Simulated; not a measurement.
The reference is WSi2 (space group I4/mmm, No. 139; relaxed with 0.1 eV smearing).

```
WSi2
1.0
   -1.60611     1.60611     3.90325
    1.60611    -1.60611     3.90325
    1.60611     1.60611    -3.90325
W Si
1 2
Cartesian
  0.00000   0.00000   0.00000
  0.00000   0.00000   2.61379
  0.00000   0.00000   5.19271
```

Cartesian axes are those of the cell as printed.

The values are results of an electronic-structure code, r2SCAN, PAW, cutoff 500 eV, scalar-relativistic without spin-orbit coupling, earlier PAW set, not measurements.

Strains are applied to the cell and any free atomic positions relax; under biaxial strain the out-of-plane vector relaxes too.

One change was made to it. Results:

```csv
quantity,base,after
volume per atom,13.42 Å³,14.38 Å³
energy relative to the base (free energy F),0 meV/atom,+68 meV/atom
```

### Question
What was done to the base?
A) biaxial strain +4.10 %, plane normal [001], relaxed out of plane
B) isotropic strain +4.34 %
C) tensor shear ε_xy = +0.87 %

### Answer
A, biaxial strain +4.10 %, plane normal [001], relaxed out of plane. For comparison, the energy relative to the base in the other runs: tensor shear ε_xy = +0.87 % gives +2.7 meV/atom; isotropic strain +4.34 % gives +143 meV/atom.

Whether these cells are dynamically stable was not tested. The final runs are not spin-polarised.
